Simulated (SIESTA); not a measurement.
## Short convergence ladders for a (001) slab of Ga (cut from a parent of space group no. 64; 4 atoms in the cell)

```
CELL_PARAMETERS angstrom
      4.42484     0.00000     0.00000
     -6.56411     3.87334     0.00000
      0.00000     0.00000    17.77719
ATOMIC_POSITIONS crystal
  Ga 0.00000 0.84510 0.60624
  Ga 0.00000 0.65490 0.47946
  Ga 0.00000 0.34510 0.52054
  Ga 0.00000 0.15490 0.39376
```

Base method: GGA PBEsol, numerical atomic orbitals DZP, PseudoDojo PBEsol standard norm-conserving potentials (rewritten from UPF to PSML) in SIESTA.

Base settings: XC.functional = GGA; XC.authors = PBEsol; potentials = PseudoDojo PBEsol standard; PAO.BasisSize = DZP; PAO.EnergyShift = 0.01 Ry; MeshCutoff = 400 Ry; kgrid.MonkhorstPack = 7 7 1; OccupationFunction = MP; OccupationMPOrder = 0; ElectronicTemperature = 0.1 eV.

Core times come from one kind of shared machine, to one figure; runs under 30 s give none.

**The k-point mesh**

Only quantities that move along the ladder and can be compared are tabulated.

| kgrid.MonkhorstPack | free energy less the last step's (meV/atom) | largest difference of a force vector from the last step's (eV/Å) | core time / last (rough) |
|---|---|---|---|
| 3 3 1 | 92.30 | 0.362 | 0.7 |
| 5 5 1 | 16.51 | 0.123 | 0.5 |
| 7 7 1 | 1.69 | 0.060 | 0.6 |
| 8 8 1 | 3.29 | 0.062 | 0.6 |
| 37 37 1 | 0.00 | 0.000 | 1 |

Coarsest kgrid.MonkhorstPack that holds the free energy within 5 meV/atom: not settled: the last two steps still differ by 3.3 meV/atom, over half the tolerance, so the ladder does not show it.

Coarsest kgrid.MonkhorstPack that holds the forces within 0.02 eV/Å: not settled: the last two steps still differ by 0.062 eV/Å, over half the tolerance, so the ladder does not show it.

**The depth of the slab**

Surface energy = (E_slab − N e_bulk)/2A, with e_bulk from the bulk crystal on its finest mesh (791 k-points); errors per atom of slab and bulk, whose meshes differ, grow with N.

The mesh stays at the base's, so the ladder's end is converged at best in this setting alone.

Only quantities that move along the ladder and can be compared are tabulated; forces are left out, as grid noise moves with the cell.

```tsv
atoms	unrelaxed surface energy (J/m²)	core time / last (rough)
4	1.454	0.2
8	1.496	0.4
12	1.488	1
```

Smallest size that holds the unrelaxed surface energy within 0.02 J/m² of the last step, with all finer ones: 8, at about 0.4 of the last step's time; the step before is off by 0.034 J/m².

On the base run: the starting cell has typed, rounded lattice constants, without a prior relaxation at this level. The slab is cut from that crystal (α-Ga) through its shortest Ga–Ga bonds, so the outermost atoms lack their dimer partners, and its faces are unrelaxed; the surface energies hold for this termination alone. Its lattice was rescaled by up to half a per cent. Values carry the incompleteness of an atom-centred basis.
